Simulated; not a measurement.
System: cubic perovskite TlCdF3. Method: HSE06 (PAW).

Settings: plane-wave cutoff 460 eV, 6×6×6 k mesh, Fermi–Dirac smearing 0.01 eV, scalar-relativistic PAW data made under PBE.

Cell (measured lattice):

```
CdTlF3
1.0
    4.40000     0.00000     0.00000
    0.00000     4.40000     0.00000
    0.00000     0.00000     4.40000
Tl Cd F
1 1 3
Direct
  0.00000   0.00000   0.00000
  0.50000   0.50000   0.50000
  0.50000   0.00000   0.50000
  0.00000   0.50000   0.50000
  0.50000   0.50000   0.00000
```

### Question
Predict the band gap, smallest direct gap on the k points sampled and direct gap at Γ.

### Answer

* **band gap**: 5.43 eV (on the SCF k mesh)
* **smallest direct gap on the k points sampled**: 5.51 eV
* **direct gap at Γ**: 8.93 eV

Note: cell and atoms aren't relaxed at this level (pressure 2.2 GPa).

Spin–orbit coupling is not included; with these elements it can move the gap by several tenths of an eV or more.

The computed numbers hold no vibrational or temperature effects.
